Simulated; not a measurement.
Functionals compared on the (21-30) surface of hcp Lu in its 1x1 cell, outermost plane spacing 0.38 Å in the ideal cut, in the program (plane waves, PAW). The structure was relaxed with PBE; the other rows are single points on it, each with its references at the same level. Cutoff 420 eV (500 eV for r2SCAN).

Model: 20-atom slab, 10.7 Å thick at the start, 7x4x1 mesh, Fermi-Dirac 0.1 eV, dipole correction, all atoms relaxed; symmetry of the start imposed; no spin, no spin-orbit, no U. These notes are the PBE run's.

| functional | surface energy (J/m²) | work function of the top face (eV) | rough cost of the single point |
|---|---|---|---|
| PBE | 1.13 | 3.15 | – |
| LDA | [?] | [?] | about 18 core-minutes (a rough figure) |
| PBEsol | 1.26 | 3.20 | roughly 17 core-minutes |
| RPBE | 1.03 | 3.05 | around 17 core-minutes (rough) |
| r2SCAN | 1.24 | 3.22 | about 28 core-minutes (a rough figure) |

Q: Some entries are withheld; supply them.

A: 
- LDA, surface energy (J/m²): 1.32
- LDA, work function of the top face (eV): 3.32

The program is an electronic-structure code.
